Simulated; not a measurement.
Ca vacancy + N interstitial in rock-salt CaO (start: the Ca site; off centre in the vacancy; 64-site cell, 2×2×2 shifted sampling). Method: PBE, PAW (plane waves to 420 eV). Total energies of the localised charge states, counted from that of charge +1, and their image corrections (point charge with alignment); the host's valence-band maximum lies at 7.525 eV on the cells' energy zero and its gap is 3.66 eV.

```csv
charge,moment (μB),E − E(first) (eV),correction (eV)
+1,not spin-polarised,0.000,-0.039
0,1.0,8.982,0.000
−1,2.0,17.029,0.291
```

Q: Derive the transition levels above the valence-band maximum and say which of them are thermodynamic.

A: A level is the Fermi energy at which two charges have equal formation energy: ε(q/q′) = [E(q′) + corr(q′) − E(q) − corr(q)] / (q − q′) − E_VBM.
ε(+1/0) = [(8.982 + 0.000) − (0.000 + -0.039)] / 1 − 7.525 = 1.50 eV
ε(0/−1) = [(17.029 + 0.291) − (8.982 + 0.000)] / 1 − 7.525 = 0.81 eV
Charge 0 lies above the lower envelope where its neighbours cross, so the level that counts is ε(+1/−1) = [(17.029 + 0.291) − (0.000 + -0.039)] / 2 − 7.525 = 1.15 eV.
Thermodynamic levels at least 0.1 eV inside the gap: (+1/−1) at 1.15 eV. They hold to tenths of an eV in this cell. Only the charges listed were compared. The geometries come from one start. Flagged in the runs: a strain field that reaches the edge of the cell.
